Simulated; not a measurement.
Base system: KNbO3 in the cubic perovskite structure (space group Pm-3m, No. 221; a = 3.9865 Å).

Method: PBEsol (PAW; 420 eV plane waves; without spin-orbit coupling).

Carriers are added at fixed cell with a uniform background; the Fermi–Dirac width is that of 300 K.

One change was made to it. Results:

The Fermi level relative to the doped band's edge (positive inside the band; to 0.05 eV) comes out as +0.20 eV; the gap between the host's bands rises by 0.23 eV, from 1.53 eV to 1.76 eV; the gap character stays indirect, R → Γ.

Q: What was done to the base?
A. holes 5.0×10^21 cm⁻³
B. holes 3.0×10^21 cm⁻³
C. holes 7.0×10^21 cm⁻³
D. electrons 3.0×10^21 cm⁻³
E. electrons 2.0×10^22 cm⁻³

A: C, holes 7.0×10^21 cm⁻³. For comparison, the gap between the host's bands in the other runs: holes 5.0×10^21 cm⁻³ gives 1.69 eV; electrons 2.0×10^22 cm⁻³ gives 2.55 eV; electrons 3.0×10^21 cm⁻³ gives 1.70 eV; holes 3.0×10^21 cm⁻³ gives 1.63 eV.

Carriers are added with a uniform compensating background; total energy and stress of such cells depend on the potential's zero and are not compared; many-body gap narrowing is missing at this level. Stability against distortions was not tested. Many cubic perovskites are stable only at high temperature; tilts and polar distortions were not tested. This is not the structure that KNbO3 has at room temperature and ambient pressure.
